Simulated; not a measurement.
Time series of an NVE run of composition Si7Ge, cell Si56Ge8, first heated far above this temperature, then brought to it, at a temperature that wasn't checked against the liquidus, so perhaps supercooled [in the run: it was liquid; density 2.92 g/cm³]. Method: PBE (plane waves, PAW). Free energies are counted from the first row's. On the run's last frame a denser k-mesh moved the forces by 0.114 eV/Å rms, the static pressure by 0.14 GPa and the free energy by 9 meV/atom, which is about how far such values are converged.

```json
[
 {"t (fs)": "0.0", "F − F0 (eV)": "0.000", "E_kin (eV)": "14.536", "P (GPa)": "-1.10"},
 {"t (fs)": "152.0", "F − F0 (eV)": "2.748", "E_kin (eV)": "11.794", "P (GPa)": "1.15"},
 {"t (fs)": "304.0", "F − F0 (eV)": "0.995", "E_kin (eV)": "13.545", "P (GPa)": "-0.57"},
 {"t (fs)": "456.0", "F − F0 (eV)": "1.378", "E_kin (eV)": "13.163", "P (GPa)": "2.21"},
 {"t (fs)": "608.0", "F − F0 (eV)": "2.450", "E_kin (eV)": "12.093", "P (GPa)": "1.02"},
 {"t (fs)": "760.0", "F − F0 (eV)": "2.615", "E_kin (eV)": "11.929", "P (GPa)": "-0.14"},
 {"t (fs)": "912.0", "F − F0 (eV)": "2.288", "E_kin (eV)": "12.255", "P (GPa)": "-0.16"},
 {"t (fs)": "1064.0", "F − F0 (eV)": "1.108", "E_kin (eV)": "13.433", "P (GPa)": "0.58"},
 {"t (fs)": "1216.0", "F − F0 (eV)": "3.203", "E_kin (eV)": "11.341", "P (GPa)": "0.51"},
 {"t (fs)": "1368.0", "F − F0 (eV)": "1.930", "E_kin (eV)": "12.612", "P (GPa)": "0.48"},
 {"t (fs)": "1520.0", "F − F0 (eV)": "1.830", "E_kin (eV)": "12.711", "P (GPa)": "-0.38"},
 {"t (fs)": "1672.0", "F − F0 (eV)": "1.201", "E_kin (eV)": "13.338", "P (GPa)": "0.53"},
 {"t (fs)": "1824.0", "F − F0 (eV)": "2.167", "E_kin (eV)": "12.376", "P (GPa)": "1.16"},
 {"t (fs)": "1976.0", "F − F0 (eV)": "1.688", "E_kin (eV)": "12.854", "P (GPa)": "-0.69"},
 {"t (fs)": "2128.0", "F − F0 (eV)": "2.760", "E_kin (eV)": "11.785", "P (GPa)": "0.18"},
 {"t (fs)": "2280.0", "F − F0 (eV)": "1.855", "E_kin (eV)": "12.688", "P (GPa)": "-0.12"},
 {"t (fs)": "2432.0", "F − F0 (eV)": "0.845", "E_kin (eV)": "13.690", "P (GPa)": "1.21"},
 {"t (fs)": "2584.0", "F − F0 (eV)": "3.347", "E_kin (eV)": "11.196", "P (GPa)": "-0.72"},
 {"t (fs)": "2736.0", "F − F0 (eV)": "1.814", "E_kin (eV)": "12.726", "P (GPa)": "-0.56"},
 {"t (fs)": "2888.0", "F − F0 (eV)": "0.568", "E_kin (eV)": "13.968", "P (GPa)": "1.02"},
 {"t (fs)": "3040.0", "F − F0 (eV)": "2.429", "E_kin (eV)": "12.118", "P (GPa)": "-0.80"},
 {"t (fs)": "3192.0", "F − F0 (eV)": "2.236", "E_kin (eV)": "12.310", "P (GPa)": "1.27"},
 {"t (fs)": "3344.0", "F − F0 (eV)": "2.893", "E_kin (eV)": "11.649", "P (GPa)": "-0.85"},
 {"t (fs)": "3496.0", "F − F0 (eV)": "1.730", "E_kin (eV)": "12.814", "P (GPa)": "-1.69"},
 {"t (fs)": "3648.0", "F − F0 (eV)": "3.189", "E_kin (eV)": "11.356", "P (GPa)": "0.62"},
 {"t (fs)": "3800.0", "F − F0 (eV)": "0.973", "E_kin (eV)": "13.562", "P (GPa)": "1.73"},
 {"t (fs)": "3952.0", "F − F0 (eV)": "2.027", "E_kin (eV)": "12.511", "P (GPa)": "-0.15"},
 {"t (fs)": "4104.0", "F − F0 (eV)": "1.602", "E_kin (eV)": "12.942", "P (GPa)": "-0.16"},
 {"t (fs)": "4256.0", "F − F0 (eV)": "2.559", "E_kin (eV)": "11.985", "P (GPa)": "-0.72"},
 {"t (fs)": "4408.0", "F − F0 (eV)": "2.522", "E_kin (eV)": "12.022", "P (GPa)": "-0.14"},
 {"t (fs)": "4560.0", "F − F0 (eV)": "1.944", "E_kin (eV)": "12.599", "P (GPa)": "0.21"},
 {"t (fs)": "4712.0", "F − F0 (eV)": "0.826", "E_kin (eV)": "13.711", "P (GPa)": "0.80"},
 {"t (fs)": "4864.0", "F − F0 (eV)": "1.563", "E_kin (eV)": "12.977", "P (GPa)": "0.52"},
 {"t (fs)": "5016.0", "F − F0 (eV)": "0.907", "E_kin (eV)": "13.630", "P (GPa)": "0.96"},
 {"t (fs)": "5168.0", "F − F0 (eV)": "2.542", "E_kin (eV)": "12.002", "P (GPa)": "1.90"},
 {"t (fs)": "5320.0", "F − F0 (eV)": "0.185", "E_kin (eV)": "14.350", "P (GPa)": "-0.04"},
 {"t (fs)": "5472.0", "F − F0 (eV)": "1.267", "E_kin (eV)": "13.269", "P (GPa)": "1.16"},
 {"t (fs)": "5624.0", "F − F0 (eV)": "2.317", "E_kin (eV)": "12.226", "P (GPa)": "1.08"},
 {"t (fs)": "5776.0", "F − F0 (eV)": "1.510", "E_kin (eV)": "13.030", "P (GPa)": "-0.72"},
 {"t (fs)": "5928.0", "F − F0 (eV)": "1.630", "E_kin (eV)": "12.912", "P (GPa)": "-0.85"},
 {"t (fs)": "6080.0", "F − F0 (eV)": "2.389", "E_kin (eV)": "12.151", "P (GPa)": "-0.56"},
 {"t (fs)": "6232.0", "F − F0 (eV)": "1.724", "E_kin (eV)": "12.817", "P (GPa)": "-0.74"},
 {"t (fs)": "6384.0", "F − F0 (eV)": "2.164", "E_kin (eV)": "12.377", "P (GPa)": "0.86"},
 {"t (fs)": "6536.0", "F − F0 (eV)": "1.995", "E_kin (eV)": "12.547", "P (GPa)": "0.83"},
 {"t (fs)": "6688.0", "F − F0 (eV)": "3.581", "E_kin (eV)": "10.965", "P (GPa)": "-1.01"},
 {"t (fs)": "6840.0", "F − F0 (eV)": "2.080", "E_kin (eV)": "12.460", "P (GPa)": "0.17"},
 {"t (fs)": "6992.0", "F − F0 (eV)": "1.915", "E_kin (eV)": "12.623", "P (GPa)": "0.32"},
 {"t (fs)": "7144.0", "F − F0 (eV)": "2.707", "E_kin (eV)": "11.833", "P (GPa)": "1.24"},
 {"t (fs)": "7296.0", "F − F0 (eV)": "2.221", "E_kin (eV)": "12.323", "P (GPa)": "0.32"},
 {"t (fs)": "7448.0", "F − F0 (eV)": "1.220", "E_kin (eV)": "13.321", "P (GPa)": "0.93"},
 {"t (fs)": "7600.0", "F − F0 (eV)": "0.845", "E_kin (eV)": "13.693", "P (GPa)": "0.45"},
 {"t (fs)": "7752.0", "F − F0 (eV)": "1.198", "E_kin (eV)": "13.344", "P (GPa)": "-0.29"},
 {"t (fs)": "7904.0", "F − F0 (eV)": "1.411", "E_kin (eV)": "13.128", "P (GPa)": "-0.08"}
]
```

Estimate the mean temperature and pressure of the run and judge its energy conservation.

With 3N − 3 = 189 degrees of freedom, T = 2⟨E_kin⟩/((3N − 3)k_B) = 1561 ± 4 K over all steps; mean pressure 0.18 ± 0.04 GPa; F + E_kin drifts by 0.00 meV/atom per ps, negligible against the kinetic energy.
